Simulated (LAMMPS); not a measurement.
Symmetric tilt boundaries about [1-10] in Ni3Al (L1_2) at 0 K, each the lowest of many starting structures.

Model: classical force field (static), pair style eam/alloy, file NiAlH_jea.eam.alloy, run in LAMMPS.

```csv
rotation (°),energy,Σ,excess volume,plane
70.5,0.902 J/m²,3,0.25 Å,(112)
109,0.002 J/m²,3,-0.01 Å,(111)
130,1.06 J/m²,11,0.32 Å,(332)
```
